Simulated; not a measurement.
Defect migration in spinel ZnGa2O4: interstitial H, charge state +1. The step: a direct jump of one H atom (a rearrangement that moves the defect's centre by under 1 Å); the atom moves 0.93 Å along (-0.06, 0.07, 0.07) of the unit cell; the moving atom starts with neighbours O at 0.98, O at 2.02; Zn at 2.19 Å and ends with O at 0.98, O at 2.02; Zn at 2.19 Å. A PBE band (plane-wave PAW, the Γ point alone, 56 host sites, 27 SCF runs with any check of the saddle's order, static, no finite-size correction) gives a forward barrier of 0.39 eV. The saddle point's order was not checked, and it lies on a symmetry element of the cell, where a band can be held. The charge state is imposed; whether it is stable for some Fermi level was not computed. Sites that were not tried may lie lower.

Single points at the band's start and saddle point can refine it. Rough cost of one point, in units of the band's mean SCF on the same machine:

```
Level                                             Cost of one point
------------------------------------------------  -----------------
PBE, a 2×2×2 k-point mesh shifted by half a step            about 7
r2SCAN at 500 eV, the Γ point alone                         about 4
```

Q: Which of these move the barrier by more than 0.1 eV, and how far does each move it?

A: Not one does. PBE, a 2×2×2 k-point mesh shifted by half a step: -0.01 eV; r2SCAN at 500 eV, the Γ point alone: +0.08 eV. Each functional is compared with PBE at the same k-points.

The program is an electronic-structure code.
